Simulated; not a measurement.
The reference is Pt in the fcc (Cu type) structure (space group Fm-3m, No. 225; relaxed with 0.1 eV smearing).

```xyz
1
Lattice="0.0000 1.9709 1.9709 1.9709 0.0000 1.9709 1.9709 1.9709 0.0000" Properties=species:S:1:pos:R:3 pbc="T T T"
Pt     0.0000     0.0000     0.0000
```

Cartesian axes are those of the cell as printed.

Method: DFT with r2SCAN, PAW potentials and a 500 eV plane-wave cutoff, no spin-orbit coupling.

Strains are applied to the cell and any free atomic positions relax; under biaxial strain the out-of-plane vector relaxes too.

One change was made to it. Results:

| quantity | base | after |
|---|---|---|
| shortest interatomic distance | 2.787 Å | 2.779 Å |
| pressure (mean of the normal stresses, compression positive) | 0.0 GPa | 0.5 GPa |

Problem. What was done to the base?
A) isotropic strain −3.60 %
B) biaxial strain −0.31 %, plane normal [001], relaxed out of plane
C) strain tensor (xx, yy, zz, yz, xz, xy) = (−0.54, +1.53, +0.24, +0.21, −0.21, +0.39) %
D) biaxial strain +1.32 %, plane normal [111], relaxed out of plane

Solution. B, biaxial strain −0.31 %, plane normal [001], relaxed out of plane. For comparison, the pressure in the other runs: biaxial strain +1.32 %, plane normal [111], relaxed out of plane gives -2.6 GPa; strain tensor (xx, yy, zz, yz, xz, xy) = (−0.54, +1.53, +0.24, +0.21, −0.21, +0.39) % gives -3.1 GPa; isotropic strain −3.60 % gives 39.9 GPa.

Whether these cells are dynamically stable was not tested. All final runs are without spin polarisation.
